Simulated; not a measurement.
Start of a relaxation of (AlSb)7/(MgSe)7 zinc blende (110) superlattice on InP (MgSe held in this type, which need not be the stable form):

```yaml
crystal:
  lattice:
    - [4.21475, 0.00000, 0.00000]
    - [0.00000, 5.95575, 0.00000]
    - [0.00000, 0.00000, 30.80763]
  atoms:
    - { symbol: Al, position: [0.00000, 0.00000, 0.00000] }
    - { symbol: Sb, position: [0.50000, 0.25000, 0.00000] }
    - { symbol: Al, position: [0.50000, 0.50000, 0.07367] }
    - { symbol: Sb, position: [0.00000, 0.75000, 0.07367] }
    - { symbol: Al, position: [0.00000, 0.00000, 0.14734] }
    - { symbol: Sb, position: [0.50000, 0.25000, 0.14734] }
    - { symbol: Al, position: [0.50000, 0.50000, 0.22102] }
    - { symbol: Sb, position: [0.00000, 0.75000, 0.22102] }
    - { symbol: Al, position: [0.00000, 0.00000, 0.29469] }
    - { symbol: Sb, position: [0.50000, 0.25000, 0.29469] }
    - { symbol: Al, position: [0.50000, 0.50000, 0.36836] }
    - { symbol: Sb, position: [0.00000, 0.75000, 0.36836] }
    - { symbol: Al, position: [0.00000, 0.00000, 0.44203] }
    - { symbol: Sb, position: [0.50000, 0.25000, 0.44203] }
    - { symbol: Mg, position: [0.50000, 0.50000, 0.51346] }
    - { symbol: Se, position: [0.00000, 0.75000, 0.51346] }
    - { symbol: Mg, position: [0.00000, 0.00000, 0.58265] }
    - { symbol: Se, position: [0.50000, 0.25000, 0.58265] }
    - { symbol: Mg, position: [0.50000, 0.50000, 0.65183] }
    - { symbol: Se, position: [0.00000, 0.75000, 0.65183] }
    - { symbol: Mg, position: [0.00000, 0.00000, 0.72102] }
    - { symbol: Se, position: [0.50000, 0.25000, 0.72102] }
    - { symbol: Mg, position: [0.50000, 0.50000, 0.79020] }
    - { symbol: Se, position: [0.00000, 0.75000, 0.79020] }
    - { symbol: Mg, position: [0.00000, 0.00000, 0.85939] }
    - { symbol: Se, position: [0.50000, 0.25000, 0.85939] }
    - { symbol: Mg, position: [0.50000, 0.50000, 0.92857] }
    - { symbol: Se, position: [0.00000, 0.75000, 0.92857] }
```

All values below come from PBE (plane waves to 420 eV, PAW). Scalar-relativistic, without spin–orbit coupling. Its k-point mesh 6×4×1, Fermi–Dirac width 0.01 eV.

Held fixed: cell quantities a, b, angles; free forces relaxed under 0.02 eV/Å.

Problem. What does it relax into, and how much energy is released?

Solution. The energy falls by 0.440 eV, and the end has space group Pmm2, which the start had and the run cannot lower.

```yaml
crystal:
  lattice:
    - [4.21475, 0.00000, 0.00000]
    - [0.00000, 5.95575, 0.00000]
    - [0.00000, 0.00000, 30.81177]
  atoms:
    - { symbol: Al, position: [0.00000, 0.97528, 0.00075] }
    - { symbol: Sb, position: [0.50000, 0.23577, 0.99988] }
    - { symbol: Al, position: [0.50000, 0.45849, 0.07437] }
    - { symbol: Sb, position: [0.00000, 0.72321, 0.07287] }
    - { symbol: Al, position: [0.00000, 0.96036, 0.14692] }
    - { symbol: Sb, position: [0.50000, 0.22344, 0.14782] }
    - { symbol: Al, position: [0.50000, 0.46147, 0.22102] }
    - { symbol: Sb, position: [0.00000, 0.72456, 0.22102] }
    - { symbol: Al, position: [0.00000, 0.96036, 0.29511] }
    - { symbol: Sb, position: [0.50000, 0.22344, 0.29422] }
    - { symbol: Al, position: [0.50000, 0.45849, 0.36766] }
    - { symbol: Sb, position: [0.00000, 0.72321, 0.36916] }
    - { symbol: Al, position: [0.00000, 0.97528, 0.44128] }
    - { symbol: Sb, position: [0.50000, 0.23577, 0.44216] }
    - { symbol: Mg, position: [0.50000, 0.52033, 0.51345] }
    - { symbol: Se, position: [0.00000, 0.77525, 0.51274] }
    - { symbol: Mg, position: [0.00000, 0.03235, 0.58195] }
    - { symbol: Se, position: [0.50000, 0.28154, 0.58370] }
    - { symbol: Mg, position: [0.50000, 0.53140, 0.65227] }
    - { symbol: Se, position: [0.00000, 0.78349, 0.65137] }
    - { symbol: Mg, position: [0.00000, 0.03004, 0.72102] }
    - { symbol: Se, position: [0.50000, 0.28213, 0.72102] }
    - { symbol: Mg, position: [0.50000, 0.53140, 0.78977] }
    - { symbol: Se, position: [0.00000, 0.78349, 0.79066] }
    - { symbol: Mg, position: [0.00000, 0.03235, 0.86008] }
    - { symbol: Se, position: [0.50000, 0.28154, 0.85833] }
    - { symbol: Mg, position: [0.50000, 0.52033, 0.92858] }
    - { symbol: Se, position: [0.00000, 0.77525, 0.92929] }
```
